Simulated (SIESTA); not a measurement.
**A short convergence ladder for P (Cm, 4 atoms in the cell)**

```
P
1.0
    1.64672    -5.21380     0.00000
    1.64672     5.21380     0.00000
    0.00000     0.00000     4.35810
P
4
Direct
  0.10170   0.89830   0.93087
  0.39830   0.60170   0.41940
  0.60170   0.39830   0.58060
  0.89830   0.10170   0.08060
```

Base method: GGA PBE, numerical atomic orbitals TZP, PseudoDojo PBE standard norm-conserving potentials (rewritten from UPF to PSML) run with SIESTA.

Base settings: XC.functional = GGA; XC.authors = PBE; potentials = PseudoDojo PBE standard; PAO.BasisSize = TZP; PAO.EnergyShift = 0.01 Ry; MeshCutoff = 400 Ry; kgrid.MonkhorstPack = 3 3 2; OccupationFunction = FD; ElectronicTemperature = 50 meV; MaxSCFIterations = 150.

**The setting basis size**

Moved along: PAO.BasisSize.

The second cell is the first with its lattice scaled by 0.98.

The mesh stays at the base's, so the ladder's end is converged at best in this setting alone.

The sets are ordered by size and need not be nested.

Only quantities that move along the ladder and can be compared are tabulated; the gap is left out on so coarse a mesh.

```tsv
basis (functions)	energy of the compressed cell less the first (meV/atom)	pressure (GPa)	largest difference of a force vector from the last step's (eV/Å)
SZ (16)	236.03	29.33	4.149
DZ (32)	153.70	18.45	2.130
SZP (36)	82.53	8.77	1.201
TZP (68)	49.14	4.23	0.000
```

Coarsest basis (functions) that holds the forces within 0.02 eV/Å: not settled: the last two steps still differ by 1.2 eV/Å, over half the tolerance, so the ladder does not show it.

Coarsest basis (functions) that holds the energy of the compressed cell less the first within 2 meV/atom: not settled: the last two steps still differ by 33 meV/atom, over half the tolerance, so the ladder does not show it.

Coarsest basis (functions) that holds the pressure within 1 GPa: not settled: the last two steps still differ by 4.5 GPa, over half the tolerance, so the ladder does not show it.

On the base run: the starting cell has typed, rounded lattice constants, without a prior relaxation at this level. Its lattice was rescaled by up to half a per cent. One atom was moved a little off its site on purpose. Values carry the incompleteness of an atom-centred basis. In the base run, with a pressure of about 4 GPa the cell is away from its equilibrium volume at this level. The mesh is very coarse (it stands for a supercell whose shortest vector is 9 Å): a converged loop gives no converged values here.

Left out of this page: 1 run of the series failed or unconverged.
